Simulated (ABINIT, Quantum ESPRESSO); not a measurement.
An ABINIT input for a self-consistent single point of CaGaN (P4/nmm, 6 atoms in the cell) (DFT, PBEsol, plane waves, PAW (JTH v2.0 PBE PAW, files made for PBE)):

```
# CaGaN, JTH v2.0 PBE PAW
pp_dirpath "./"
pseudos "Ca.GGA_PBE-JTH.xml, Ga.GGA_PBE-JTH.xml, N.GGA_PBE-JTH.xml"
acell 3*1.0
rprim
         6.7464356485    0.0000000000    0.0000000000
         0.0000000000    6.7464356485    0.0000000000
         0.0000000000    0.0000000000   14.2011595457
natom 6
ntypat 3
znucl 20 31 7
typat 1 1 2 2 3 3
xcart
         3.3732178242    0.0000000000    9.2195347887
         0.0000000000    3.3732178242    4.9816247570
         0.0000000000    3.3732178242   13.0464632631
         3.3732178242    0.0000000000    1.1546962827
         0.0000000000    3.3732178242    9.5551081888
         3.3732178242    0.0000000000    4.6460513570
ecut 707 eV
pawecutdg 1415 eV
pawxcdev 0
ixc -116133
occopt 7
tsmear 0.00499791
nband 36
kptopt 1
ngkpt 8 8 4
nshiftk 1
shiftk 0 0 0
nstep 50
tolvrs 1.0e-10
prtwf 0
prtden 0
```

Q: Give the Quantum ESPRESSO input for the same structure, mesh, smearing and functional.

A: One input that does it (others would too):

```fortran
&control
 calculation = 'scf'
 prefix = 'scf'
 outdir = './tmp/'
 pseudo_dir = './'
 verbosity = 'high'
 tprnfor = .true.
 tstress = .true.
/
&system
 ibrav = 0
 nat = 6
 ntyp = 3
 ecutwfc = 85
 ecutrho = 680
 occupations = 'smearing'
 smearing = 'gauss'
 degauss = 0.0099958
 input_dft = 'pbesol'
/
&electrons
 conv_thr = 1.0d-10
 mixing_beta = 0.3
/
ATOMIC_SPECIES
Ca    40.0780  Ca_pbe_v1.uspp.F.UPF
Ga    69.7230  Ga.pbe-dn-kjpaw_psl.1.0.0.UPF
N     14.0070  N.oncvpsp.upf
CELL_PARAMETERS angstrom
   3.5700600000     0.0000000000     0.0000000000
   0.0000000000     3.5700600000     0.0000000000
   0.0000000000     0.0000000000     7.5149300000
ATOMIC_POSITIONS crystal
Ca    0.5000000000    0.0000000000    0.6492100000
Ca    0.0000000000    0.5000000000    0.3507900000
Ga    0.0000000000    0.5000000000    0.9186900000
Ga    0.5000000000    0.0000000000    0.0813100000
N     0.0000000000    0.5000000000    0.6728400000
N     0.5000000000    0.0000000000    0.3271600000
K_POINTS automatic
8 8 4  0 0 0
```

Basis settings and potentials, where a program has them, do not carry over. This input uses DFT, PBEsol, plane waves, SSSP 1.1.2 precision (PBE) pseudopotentials.

The starting cell comes from a database of computed structures (which also holds hypothetical and non-ambient phases and stackings), without a prior relaxation at this level.
